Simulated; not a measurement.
Ag under a change: uniaxial strain ε_zz = +1.00 %

The parent structure is Ag in the fcc (Cu type) structure (space group Fm-3m, No. 225; a = 4.148 Å; relaxed with 0.1 eV smearing). Axes: x, y, z lie along the cube axes.

One thing is altered: the cell is stretched by 1.00 % along z with no lateral relaxation; the atoms relax in the strained cell.

All numbers come from PBE/PAW, without spin-orbit coupling. Γ-centred 27×27×27 mesh, Fermi–Dirac width 0.1 eV.

| quantity | base | changed | shift |
|---|---|---|---|
| volume per atom | 17.85 Å³ | 18.03 Å³ | +0.18 Å³ |
| space group | Fm-3m (No. 225) | I4/mmm (No. 139) | – |
| shortest interatomic distance | 293.3 pm | 293.3 pm | 0.0 pm |
| energy relative to the base (free energy F) | 0 meV/atom | +0.6 meV/atom | +0.6 meV/atom |
| pressure (mean of the normal stresses, compression positive) | 0.0 GPa | -0.9 GPa | -0.9 GPa |
| band gap | zero | zero | – |
| stress (xx, yy, zz, yz, xz, xy; compression positive) | – | (-0.8, -0.8, -1.1, 0.0, 0.0, 0.0) GPa | – |

No phonon test of stability was made.
